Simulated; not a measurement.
Zr, response to strain

The reference is Zr in the hcp (Mg type) structure (space group P6_3/mmc, No. 194; a = 3.230 Å, c = 5.179 Å; relaxed with 0.1 eV smearing). Axes: x lies along a and z along c of the hexagonal cell.

Strains are applied to the cell and any free atomic positions relax.

Level of theory: plane-wave PAW DFT at the PBE level (unnamed code 420 eV), scalar-relativistic without spin-orbit coupling.

Notes on the quantities. energy relative to the base: free energy F.

```tsv
uniaxial strain ε_xx (%)	energy relative to the base (meV/atom)
-3	9.2
-2.5	6.4
-2	4.1
-1.5	2.3
-1	1.0
-0.5	?
0	0.0
```

Task: Fit ΔE = Aε² + Bε³ (ε in %) to the rows shown and predict the withheld row.

Result: Least squares on the printed values gives A = 1.02 and B = 0.00021 meV/atom (largest residual 0.0 meV/atom); this predicts 0.3 meV/atom, and the run gives 0.2 meV/atom, in agreement.

Stability against distortions was not tested. All final runs are without spin polarisation.
